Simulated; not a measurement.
We consider GaAs (model structure, within 0.1 Å of P6₂22, No. 180, 6 atoms in the cell), described by r²SCAN+rVV10 (PAW).

Settings: plane-wave cutoff 560 eV, 18×18×6 k mesh (along the axes of the cell as run), Fermi–Dirac smearing 0.05 eV, scalar-relativistic PAW data made under PBE.

Cell (relaxed at this level):

```cif
data_As3Ga3
_chemical_formula_sum 'Ga3 As3'
_space_group_name_H-M_alt 'P 1'
_space_group_IT_number 1
_cell_length_a 4.00726
_cell_length_b 4.00726
_cell_length_c 8.82847
_cell_angle_alpha 90.000
_cell_angle_beta 90.000
_cell_angle_gamma 120.000
loop_
_space_group_symop_operation_xyz
  'x, y, z'
loop_
_atom_site_label
_atom_site_type_symbol
_atom_site_fract_x
_atom_site_fract_y
_atom_site_fract_z
_atom_site_occupancy
Ga1 Ga 0.50009 0.00000 0.66667 1
Ga2 Ga 0.00000 0.50009 0.33333 1
Ga3 Ga 0.49991 0.49991 0.00000 1
As1 As 0.50004 0.00000 0.16667 1
As2 As 0.00000 0.50004 0.83333 1
As3 As 0.49996 0.49996 0.50000 1
```

**Question.** Estimate the band gap that the calculation returns.

**Answer.** 
band gap: 0.04 eV (indirect, read on the k mesh only; points between could narrow or close it. It is also under three smearing widths, so not firm)

Spin–orbit coupling is not included; it can close the smallest gap of 0.04 eV.

The computed numbers hold no vibrational or temperature effects.

Cost on a shared machine: around 22 core-minutes (rough).

A model structure was made by putting elements into a prototype or built by hand; it is no filed structure, need not be a known phase, and can be a saddle point held by its symmetry.

The program is an electronic-structure code.
